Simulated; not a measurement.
```xyz
72
Lattice="9.9738 0.0000 0.0000 -4.9869 8.6393 0.0014 0.0000 0.0017 10.7453" Properties=species:S:1:pos:R:3 pbc="T T T"
Zn    -0.0047     1.8937    -0.0376
Zn    -0.1960     2.0426     5.4333
Zn    -1.6752     4.8278    -0.0403
Zn    -1.4579     4.8920     5.4836
Zn    -3.3246     7.6717    -0.0538
Zn    -3.3246     7.4409     5.4608
Zn     3.3293     1.8937    -0.0376
Zn     3.5206     2.0426     5.4333
Zn     1.6623     4.8136    -0.0123
Zn     1.6623     4.8049     5.0592
Zn    -0.0168     7.6889     0.0518
Zn     0.0181     7.6738     5.3661
Zn     6.6492     1.9060    -0.0409
Zn     6.6492     1.7108     5.4848
Zn     4.9998     4.8278    -0.0403
Zn     4.7825     4.8920     5.4836
Zn     3.3414     7.6889     0.0518
Zn     3.3065     7.6738     5.3661
Zn     1.6623     0.9492     2.4488
Zn     1.6623     0.9625     7.9889
Zn    -0.0305     3.8285     2.5871
Zn    -0.1534     3.7455     8.1905
Zn    -1.6752     6.7140     2.6903
Zn    -1.6359     6.7424     8.0920
Zn     4.9934     0.9710     2.6856
Zn     4.9906     0.9371     8.1089
Zn     3.3551     3.8285     2.5871
Zn     3.4780     3.7455     8.1905
Zn     1.6623     6.7459     2.6236
Zn     1.6623     6.9285     8.1632
Zn     8.3050     0.9710     2.6856
Zn     8.3078     0.9371     8.1089
Zn     6.6492     3.8368     2.4397
Zn     6.6492     3.8343     8.0348
Zn     4.9998     6.7140     2.6903
Zn     4.9605     6.7424     8.0920
O     -0.0328     1.9145     1.9613
O     -0.0620     1.9015     7.4513
O     -1.6540     4.8330     1.9544
O     -1.6766     4.8231     7.4837
O     -3.3246     7.6371     1.9622
O     -3.3246     7.6387     7.4677
O      3.3574     1.9145     1.9613
O      3.3866     1.9015     7.4513
O      1.6623     4.8046     2.0226
S      1.6623     4.8101     7.3546
O     -0.0216     7.6896     2.0538
O     -0.0145     7.7193     7.4013
O      6.6492     1.8856     1.9642
O      6.6492     1.8843     7.4882
O      4.9786     4.8330     1.9544
O      5.0012     4.8231     7.4837
O      3.3462     7.6896     2.0538
O      3.3391     7.7193     7.4013
S      1.6623     0.9518     4.7280
O      1.6623     0.9588    10.0480
O     -0.0157     3.8600     4.6073
O     -0.0150     3.8311    10.1686
O     -1.6068     6.7129     4.7246
O     -1.6459     6.7407    10.0943
O      5.0150     0.9187     4.7119
O      4.9898     0.9426    10.1064
O      3.3403     3.8600     4.6073
O      3.3396     3.8311    10.1686
O      1.6623     6.7627     4.6349
O      1.6623     6.7653    10.1669
O      8.2834     0.9187     4.7119
O      8.3086     0.9426    10.1064
S      6.6492     3.8442     4.7247
O      6.6492     3.8366    10.0787
O      4.9314     6.7129     4.7246
O      4.9705     6.7407    10.0943
```

The mixing enthalpy is taken against the end members in the wurtzite type (which need not be the stable form of ZnS), relaxed in the same cell and mesh.

Computed with PBE (plane waves to 420 eV, PAW). Scalar-relativistic, without spin–orbit coupling; PBE gaps are too small against experiment. Its k-point mesh 2×2×2, Fermi–Dirac width 0.01 eV.

Give the composition and order of this alloy cell, and its volume, bond lengths, mixing enthalpy and gap.

A 72-atom cell of Zn(O,S) started in the wurtzite structure, site fractions O 0.917, S 0.083, short-range order -0.09 among the nearest mixed sites of the first mixed sublattice (0 is random, a negative value favours unlike neighbours), space group Cm at the end.
- volume per atom: 12.86 Å³
- O–Zn bonds (within 1.22 times the sum of covalent radii): 2.011 Å on average, from 1.974 to 2.059 (132)
- S–Zn bonds (within 1.22 times the sum of covalent radii): 2.272 Å on average, from 2.265 to 2.295 (12)
- mixing enthalpy per site of the mixed sublattice: 52 meV
- departure of the mean lattice parameter from Vegard's line: under 0.15 %, inside the noise of the relaxations
- PBE gap over the mesh and listed points off it: 0.72 eV
